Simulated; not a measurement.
**HgSe: response to strain and stress**

Take HgSe in the zinc blende structure (space group F-43m, No. 216; a = 6.260 Å) as the base. Axes: x, y, z lie along the cube axes.

Strains are applied to the cell and any free atomic positions relax; under biaxial strain the out-of-plane vector relaxes too; under stress the whole cell relaxes.

All numbers come from PBE, no SOC.

Candidates:
(a) uniaxial stress, 1 GPa tension along x
(b) biaxial strain +1.85 %, plane normal [001], relaxed out of plane
(c) biaxial strain −1.02 %, plane normal [111], relaxed out of plane
(d) strain tensor (xx, yy, zz, yz, xz, xy) = (−2.89, +0.74, −0.96, +2.02, +0.45, −1.36) %
(e) strain tensor (xx, yy, zz, yz, xz, xy) = (+0.08, −2.43, −1.90, −0.57, −0.60, −0.15) %

Notes on the quantities. energy relative to the base: free energy F.

**Question.** Order them by energy relative to the base, highest first.

**Answer.** (d) strain tensor (xx, yy, zz, yz, xz, xy) = (−2.89, +0.74, −0.96, +2.02, +0.45, −1.36) % (+9.9 meV/atom), (e) strain tensor (xx, yy, zz, yz, xz, xy) = (+0.08, −2.43, −1.90, −0.57, −0.60, −0.15) % (+8.9 meV/atom), (a) uniaxial stress, 1 GPa tension along x (+3.9 meV/atom), (b) biaxial strain +1.85 %, plane normal [001], relaxed out of plane (+2.3 meV/atom), (c) biaxial strain −1.02 %, plane normal [111], relaxed out of plane (+1.5 meV/atom)

Stability under load was not tested beyond the relaxation. The final runs are not spin-polarised.
